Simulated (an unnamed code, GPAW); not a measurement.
An unnamed-code input for a self-consistent single point of Na3Cd (Fm-3m, 4 atoms in the cell) (DFT, LDA (PW92), plane waves, PAW files made with PBE):

Unnamed-code input:
```yaml
crystal:
  lattice:
    - [0.00000000, 3.79871500, 3.79871500]
    - [3.79871500, 0.00000000, 3.79871500]
    - [3.79871500, 3.79871500, 0.00000000]
  atoms:
    - { symbol: Na, position: [0.25000000, 0.25000000, 0.25000000] }
    - { symbol: Na, position: [0.75000000, 0.75000000, 0.75000000] }
    - { symbol: Na, position: [0.50000000, 0.50000000, 0.50000000] }
    - { symbol: Cd, position: [0.00000000, 0.00000000, 0.00000000] }
basis:
  ecutwfc: 420.0 eV
kpoints:
  mp_grid: { grid: [10, 10, 10] }
hamiltonian:
  xc: lda
  pseudopotentials: { paw: { folder: ./paw }, kind: paw }
scf:
  occupations: { method: fermi_dirac, width: 0.1 eV }
output:
  forces: true
  eigenvalues: true
  stress: true
```

Q: Translate this input to GPAW.

A: One input that does it (others would too):

```python
from ase import Atoms
from ase.units import GPa
from gpaw import GPAW, PW, FermiDirac

atoms = Atoms(['Na', 'Na', 'Na', 'Cd'],
              cell=[[0.000000, 3.798715, 3.798715],
                    [3.798715, 0.000000, 3.798715],
                    [3.798715, 3.798715, 0.000000]],
              scaled_positions=[[0.250000, 0.250000, 0.250000],
                                [0.750000, 0.750000, 0.750000],
                                [0.500000, 0.500000, 0.500000],
                                [0.000000, 0.000000, 0.000000]],
              pbc=True)

calc = GPAW(mode=PW(800),
            xc='LDA',
            kpts={'size': (10, 10, 10), 'gamma': True},
            occupations=FermiDirac(0.1),
            nbands=-12,
            symmetry={'symmorphic': False, 'tolerance': 0.0005},
            maxiter=100)

atoms.calc = calc

energy = atoms.get_potential_energy()
print('Energy (eV):', round(energy, 6))
forces = atoms.get_forces()
print('Forces (eV/Ang):')
print(forces.round(5))
stress = atoms.get_stress()
print('Stress (GPa, Voigt):', (stress / GPa).round(4))
```

Basis, cutoffs, solver keys and any potentials are the target program's own. This input uses DFT LDA (Perdew-Wang 92), plane waves, GPAW PAW datasets LDA (gpaw-data 1.0.1). LDA parametrisations can differ slightly between programs. Both were run: pressure -0.57 GPa in the unnamed code and -0.59 in GPAW. The unnamed code's pressure is the one without its finite-basis correction.

On GPAW: the starting cell comes from a database of computed structures (which also holds hypothetical and non-ambient phases and stackings), without a prior relaxation at this level. For this run, on top of that: lattice scaled by 0.98.

On the unnamed code: the starting cell comes from a database of computed structures (which also holds hypothetical and non-ambient phases and stackings), without a prior relaxation at this level. For this run, on top of that: lattice scaled by 0.98.
